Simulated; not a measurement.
## CdSe: response to strain

Base system: CdSe in the zinc blende structure (space group F-43m, No. 216).

```
CELL_PARAMETERS angstrom
      0.00000     3.09822     3.09822
      3.09822     0.00000     3.09822
      3.09822     3.09822     0.00000
ATOMIC_POSITIONS crystal
  Se 0.75000 0.75000 0.75000
  Cd 0.00000 0.00000 0.00000
```

Cartesian axes are those of the cell as printed.

Strains are applied to the cell and any free atomic positions relax; under biaxial strain the out-of-plane vector relaxes too.

Levels (PAW, earlier PAW set): PBE (420 eV, without spin-orbit coupling); r2SCAN (500 eV, no spin-orbit coupling).

The base cell above is that of PBE; each level relaxes its own structures.

| case | band gap, PBE | band gap, r2SCAN |
|---|---|---|
| biaxial strain −2.06 %, plane normal [001], relaxed out of plane | 0.46 eV | 1.00 eV |
| biaxial strain −2.42 %, plane normal [110], relaxed out of plane | 0.46 eV | [?] |
| biaxial strain +0.57 %, plane normal [110], relaxed out of plane | 0.45 eV | 0.99 eV |
| biaxial strain +0.71 %, plane normal [110], relaxed out of plane | 0.44 eV | 0.98 eV |
| biaxial strain +0.36 %, plane normal [111], relaxed out of plane | 0.47 eV | 1.01 eV |
| isotropic strain −3.15 % | 0.69 eV | [?] |
| isotropic strain −1.38 % | 0.58 eV | [?] |
| isotropic strain −0.61 % | 0.53 eV | [?] |
| uniaxial strain ε_xx = +0.28 % | 0.48 eV | 1.02 eV |
| tensor shear ε_xy = +0.60 % | 0.47 eV | 1.01 eV |
| strain tensor (xx, yy, zz, yz, xz, xy) = (+1.33, −3.29, +1.06, +0.62, +0.03, +0.10) % | 0.42 eV | [?] |
| tensor shear ε_xz = +1.27 % | 0.44 eV | [?] |

Question: Complete the table.

Answer: 
- biaxial strain −2.42 %, plane normal [110], relaxed out of plane, band gap, r2SCAN: 0.98 eV
- isotropic strain −3.15 %, band gap, r2SCAN: 1.24 eV
- isotropic strain −1.38 %, band gap, r2SCAN: 1.13 eV
- isotropic strain −0.61 %, band gap, r2SCAN: 1.07 eV
- strain tensor (xx, yy, zz, yz, xz, xy) = (+1.33, −3.29, +1.06, +0.62, +0.03, +0.10) %, band gap, r2SCAN: 0.96 eV
- tensor shear ε_xz = +1.27 %, band gap, r2SCAN: 0.97 eV

PBE lies below r2SCAN in every row, by 0.52 eV to 0.55 eV. Near ties aside, they put the cases in the same order.

A biaxial case was relaxed in a doubled cell and then solved in the primitive one. Stability against distortions was not tested.
